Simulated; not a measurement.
ZrCl2 (R3m, No. 160) was calculated with HSE06 (PAW).

Run with plane-wave cutoff 460 eV, 8×8×8 k mesh, Fermi–Dirac smearing 0.01 eV, scalar-relativistic PAW data made under PBE.

Cell (relaxed with PBEsol):

```yaml
crystal:
  lattice:
    - [1.68099, 0.97052, 6.88076]
    - [-1.68099, 0.97052, 6.88076]
    - [0.00000, -1.94104, 6.88076]
  atoms:
    - { symbol: Zr, position: [0.00008, 0.00008, 0.00008] }
    - { symbol: Cl, position: [0.41541, 0.41541, 0.41541] }
    - { symbol: Cl, position: [0.25141, 0.25141, 0.25141] }
```

Problem. Estimate the band gap, smallest direct gap on the k points sampled and Γ–Γ gap that the calculation returns.

Solution. 
band gap: 1.43 eV
smallest direct gap on the k points sampled: 2.17 eV
Γ–Γ gap: 2.61 eV

Note: cell and atoms aren't relaxed at this level (largest force component 0.17 eV/Å, pressure 1.9 GPa); the cell has widely spaced layers and the level no dispersion term, so their spacing and the moduli can rest on weak binding.

Spin–orbit coupling is not included.
